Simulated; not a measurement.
Defect: N vacancy in rock-salt TiN, neutral cell. All values below come from PBE, PAW (plane waves to 420 eV).

64-site cell at the relaxed PBE lattice, a 3×3×3 k-point mesh shifted by half a step, smearing 0.10 eV, spin-restricted, no finite-size correction. No zero-point or tunnelling terms. Forms of the defect that were not tried may lie lower.

Barriers: single points on a 4×4×4 k-point mesh shifted by half a step at the bands' geometries.

The step: a nearby N atom hops onto the vacant site. Atoms about the jump, Cartesian Å from the middle of the jump, before and after:

| atom | x0 | y0 | z0 | x1 | y1 | z1 |
|---|---|---|---|---|---|---|
| N1 | 0.00 | -1.05 | -1.05 | 0.00 | 1.05 | 1.05 |
| Ti2 | 0.00 | 1.06 | -1.15 | 0.00 | 1.15 | -1.06 |
| Ti3 | 0.00 | -1.15 | 1.06 | 0.00 | -1.06 | 1.15 |
| Ti4 | -2.21 | 1.06 | 1.06 | -2.11 | 1.05 | 1.05 |
| Ti5 | -2.11 | -1.05 | -1.05 | -2.21 | -1.06 | -1.06 |
| N6 | -2.12 | 1.06 | -1.05 | -2.12 | 1.05 | -1.06 |
| N7 | -2.12 | -1.05 | 1.06 | -2.12 | -1.06 | 1.05 |
| N8 | 2.12 | 1.06 | -1.05 | 2.12 | 1.05 | -1.06 |
| N9 | 2.12 | -1.05 | 1.06 | 2.12 | -1.06 | 1.05 |
| Ti10 | 2.21 | 1.06 | 1.06 | 2.11 | 1.05 | 1.05 |
| Ti11 | 2.11 | -1.05 | -1.05 | 2.21 | -1.06 | -1.06 |

Task: Where do these atoms stand at the saddle point, and how high is it?

Result: 
| atom | x | y | z |
|---|---|---|---|
| N1 | -0.39 | 0.00 | 0.00 |
| Ti2 | 0.03 | 1.26 | -1.26 |
| Ti3 | 0.03 | -1.25 | 1.25 |
| Ti4 | -2.03 | 1.00 | 0.99 |
| Ti5 | -2.03 | -0.99 | -1.00 |
| N6 | -2.21 | 1.15 | -1.15 |
| N7 | -2.21 | -1.14 | 1.14 |
| N8 | 2.11 | 1.08 | -1.08 |
| N9 | 2.11 | -1.07 | 1.07 |
| Ti10 | 2.17 | 1.05 | 1.04 |
| Ti11 | 2.17 | -1.04 | -1.05 |
It lies 3.52 eV above the start and 3.52 eV above the end. The saddle point's order was not checked, and it lies on a symmetry element of the cell, where a band can be held. Symmetry-equivalent saddle points exist between the same ends.
